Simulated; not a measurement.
Calculation: PBE (plane waves to 420 eV, PAW).

Electrostatic potential energy of an electron, averaged over planes parallel to the surface, in eV from the Fermi level, for Cl on the 1x1 (0001) surface of V2AlC (cut with top plane Al), one in a 1x1 cell, started at the site 'bridge Al-Al (span 2.9 Å)':

(z (Å), V (eV)): (5.20, 4.18); (5.49, 4.18); (5.78, 4.18); (6.07, 4.17); (6.36, 4.17); (6.64, 4.15); (6.93, 4.11); (7.22, 4.04); (7.51, 3.89); (7.80, 3.60); (8.09, 3.02); (8.38, 1.92); (8.67, -0.12); (8.96, -3.72); (9.24, -6.61); (9.53, -7.25); (9.82, -7.05); (10.11, -6.21); (10.40, -3.71); (10.69, -1.32); (10.98, -2.55); (11.27, -7.36); (11.56, -10.74); (11.84, -11.69); (12.13, -11.35); (12.42, -10.38); (12.71, -10.56); (13.00, -11.34); (13.29, -10.43); (13.58, -10.52); (13.87, -11.47); (14.16, -11.51); (14.44, -10.04); (14.73, -5.98); (15.02, -1.59); (15.31, -1.38); (15.60, -4.19); (15.89, -6.24); (16.18, -6.72); (16.47, -6.59); (16.76, -5.47); (17.04, -2.59); (17.33, -0.94); (17.62, -3.38); (17.91, -8.28); (18.20, -11.00); (18.49, -11.59); (18.78, -10.97); (19.07, -10.10); (19.36, -10.62); (19.64, -11.11); (19.93, -10.38); (20.22, -10.73); (20.51, -11.50); (20.80, -11.26); (21.09, -9.26); (21.38, -4.63); (21.67, -1.08); (21.96, -2.13); (22.24, -5.00); (22.53, -6.50); (22.82, -7.18); (23.11, -7.25); (23.40, -5.78); (23.69, -4.15); (23.98, -7.26); (24.27, -10.99); (24.56, -11.71); (24.84, -8.44); (25.13, -2.37); (25.42, 2.14); (25.71, 3.69); (26.00, 4.26); (26.29, 4.47); (26.58, 4.54); (26.87, 4.57); (27.16, 4.58); (27.44, 4.59); (27.73, 4.59); (28.02, 4.59); (28.31, 4.59); (28.60, 4.59); (28.89, 4.59)

Slab: 10 atoms, 13.1 Å thick at the start under the adsorbate; k 12x12x1, smearing 0.1 eV, dipole-corrected; 4 atoms held, the rest relaxed; held to the start's symmetry, so lower structures may exist; no spin, no spin-orbit, no U, no dispersion correction. At the end it is bonded to Al. In PBE it is, or lies within 0.03 eV of, the lowest of the starts that converged.

Question: The surface cell has an area of 7.32 Å². What dipole along the normal does the step between the two vacuum levels imply?

Answer: the top vacuum level lies 0.41 eV above the bottom one; p = −ε₀ A ΔV (ε₀ = 0.005526 e/(V·Å)) gives -0.02 e·Å a cell.
